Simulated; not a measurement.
Formation energy of the localised charge states of Bi on the Te site in zinc-blende CdTe (start: the Te site; 64-site cell, 2×2×2 shifted sampling) against the Fermi level, Te-rich (Δμ(Te) = 0.00 eV, Δμ(Bi) = -0.60 eV, bounded by Bi2Te3; only phases computed here count, gases as isolated molecules at 0 K). Method: PBE, PAW (plane waves to 420 eV).

Charges with a result: +1, 0, −1. Others weren't obtained, and one of them could lie lower, also by skipping a charge.

Set-up: 64-site cell; 2×2×2 shifted k-points; host gap 0.58 eV; charged states image-corrected; no spin–orbit coupling; finite-size errors of tenths of an eV.

Left out: charge +1 (carrier in host band states).

| E_F − E_VBM (eV) | q = 0 | q = −1 |
|---|---|---|
| 0.00 | 2.56 | 2.85 |
| 0.07 | 2.56 | 2.78 |
| 0.15 | 2.56 | 2.71 |
| 0.22 | 2.56 | 2.63 |
| 0.29 | 2.56 | 2.56 |
| 0.36 | 2.56 | 2.49 |
| 0.44 | 2.56 | 2.42 |
| 0.51 | 2.56 | 2.34 |
| 0.58 | 2.56 | 2.27 |

Crossings of the lowest lines: (0/−1) at 0.29 eV.
